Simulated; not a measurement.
A self-consistent single point of CrCuSe2 (Pna2_1, 16 atoms in the cell) with the unnamed code.

Level of theory: PBE (plane waves, PAW; the unnamed code).

The change in words: opposed starting moments. Reference geometry:
```
CELL_PARAMETERS angstrom
      6.91352     0.00000     0.00000
      0.00000     8.16465     0.00000
      0.00000     0.00000     6.58395
ATOMIC_POSITIONS crystal
  Cu 0.08300 0.62500 0.00000
  Cu 0.91700 0.37500 0.50000
  Cu 0.58300 0.87500 0.00000
  Cu 0.41700 0.12500 0.50000
  Cr 0.07800 0.12500 0.00000
  Cr 0.92200 0.87500 0.50000
  Cr 0.57800 0.37500 0.00000
  Cr 0.42200 0.62500 0.50000
  Se 0.06800 0.11200 0.36500
  Se 0.93200 0.88800 0.86500
  Se 0.56800 0.38800 0.36500
  Se 0.43200 0.61200 0.86500
  Se 0.09500 0.64000 0.39500
  Se 0.90500 0.36000 0.89500
  Se 0.59500 0.86000 0.39500
  Se 0.40500 0.14000 0.89500
```
Moments meant for the start (each program seeds them in its own way; μB, in the order of the atoms Cu Cu Cu Cu Cr Cr Cr Cr Se Se Se Se Se Se Se Se): 0.0 0.0 0.0 0.0 3.0 3.0 3.0 3.0 0.0 0.0 0.0 0.0 0.0 0.0 0.0 0.0.

Reference input (self-consistent single point, DFT, PBE, plane waves, default PAW files): basis.ecutwfc = 420 eV; kpoints.mp_grid.grid = 3 3 3; hamiltonian.xc = pbe; hamiltonian.pseudopotentials = {kind: paw} (the program's default PAW files); magnetization.spin_polarized = true; scf.occupations.method = cold; scf.occupations.width = 0.1 eV. This run's input differs from it in these lines:

```diff
@@ -7,8 +7,8 @@
   atoms:
-    - { symbol: Cu, position: [0.083000, 0.625000, 0.000000] }
-    - { symbol: Cu, position: [0.917000, 0.375000, 0.500000] }
-    - { symbol: Cu, position: [0.583000, 0.875000, 0.000000] }
-    - { symbol: Cu, position: [0.417000, 0.125000, 0.500000] }
-    - { symbol: Cr, position: [0.078000, 0.125000, 0.000000], spin: 3.0 }
-    - { symbol: Cr, position: [0.922000, 0.875000, 0.500000], spin: 3.0 }
+    - { symbol: Cu, position: [0.083000, 0.625000, 0.000000], spin: 1.0 }
+    - { symbol: Cu, position: [0.917000, 0.375000, 0.500000], spin: -1.0 }
+    - { symbol: Cu, position: [0.583000, 0.875000, 0.000000], spin: -1.0 }
+    - { symbol: Cu, position: [0.417000, 0.125000, 0.500000], spin: 1.0 }
+    - { symbol: Cr, position: [0.078000, 0.125000, 0.000000], spin: -3.0 }
+    - { symbol: Cr, position: [0.922000, 0.875000, 0.500000], spin: -3.0 }
     - { symbol: Cr, position: [0.578000, 0.375000, 0.000000], spin: 3.0 }
```

Output, abridged:

```
SCF iter   1: F=—  HF=-83768.792887 eV  |F-HF|=—  |Δ(HF+E_count)|=         —  Δρ=4.86e-2 (↑4.86e-2 ↓4.86e-2)  dr2=3.81e1  dr2_m=1.74e0  M=-0.000 μB ∫|m|=14.383 μB  β_m=0.30  ethr=3.10e-3  ⟨swp⟩=5.1  Hψ=15727  notcnv=0  defer=206
Mixer restart at iter 1: flushing history
all-band conjugate gradients solve this SCF's bands
preconditioner: auto → Kerker (q_TF=auto, 2.571 Å⁻¹)
   [... lines left out ...]
SCF iter  25: F=—  HF=-83766.314542 eV  |F-HF|=—  |Δ(HF+E_count)|=   1.55e-8  S|Δr|=    0.00e0  Δρ=3.69e-6 (↑2.95e-6 ↓3.69e-6)  dr2=2.13e-7  dr2_m=1.09e-8  M=-0.000 μB ∫|m|=13.183 μB  β_m=0.42  ethr=3.85e-11  ⟨swp⟩=9.5  Hψ=20014  notcnv=0
SCF iter  26: F=-83766.314542 eV  HF=-83766.314542 eV  |F-HF|=5.09e-10  |Δ(HF+E_count)|=  9.46e-10  S|Δr|=    0.00e0  Δρ=9.60e-7 (↑9.49e-7 ↓9.60e-7)  dr2=1.24e-8  dr2_m=4.31e-10  M=0.000 μB ∫|m|=13.183 μB  ethr=3.85e-11  ⟨swp⟩=2.0  Hψ=8919  notcnv=0
SCF 1 converged in 26 iterations: F = -83766.314542 eV  dr2 = 1.24e-8
Stability not checked (fill_not_monotonic)
Magnetization: 0.0000 μB (130.0000 up, 130.0000 down)
Absolute magnetization: 13.2014 μB (∫|ρ↑−ρ↓|, with the PAW one-centre terms)
Spin contamination: 6.1287 ħ² per cell (⟨S²⟩ above its minimum at these occupations)
Per-site moments (μB) at R_I (Å): [(-0.0061417375011479005, 1.0509241891322818), (-0.006141659197315443, 1.050924189132282), (0.006142157289882407, 1.050924189132282), (0.006142101224851665, 1.050924189132282), (-2.589832099404671, [...]
Free energy (F): -83766.314542 eV
Internal energy: -83766.315462 eV  (E = F + TS)
   [... lines left out ...]
Fermi energy:    8.089557 eV
   [... lines left out ...]
  atom  16  Se     0.56749402    -0.88652133    -0.79555786
--- Stress (GPa, compression-positive) ---
       -0.344660       0.000000      -0.000000
        0.000000      -1.562472       0.000001
       -0.000000       0.000001      -2.343360
  P = ⅓ Tr σ = -1.4168 GPa (-14.168 kbar)
  The stress holds the Pulay correction. Without it, at fixed plane waves, as pw.x and ABINIT print it: P = -1.4522 GPa
```

The run converged in 26 iterations. Against the reference run the free energy goes up by 41.7 meV/atom, the pressure goes from -1.12 to -1.42 GPa, the largest force goes from 1.194 to 1.319 eV/Å and the size of the net moment goes from 0.75 to 0.00 μB/atom.

The starting cell was generated: these elements placed on a structure prototype, without a prior relaxation; it need not be a known phase or ordering of this composition. The magnetic order is the one reached from the typed start; others were not searched systematically. Forces in this geometry exceed 1 eV/Å. The unnamed code's pressure includes its estimate of the finite-basis (Pulay) stress.

Cost on one core of a shared machine: roughly 8 min.

Keys are those of the unnamed code.
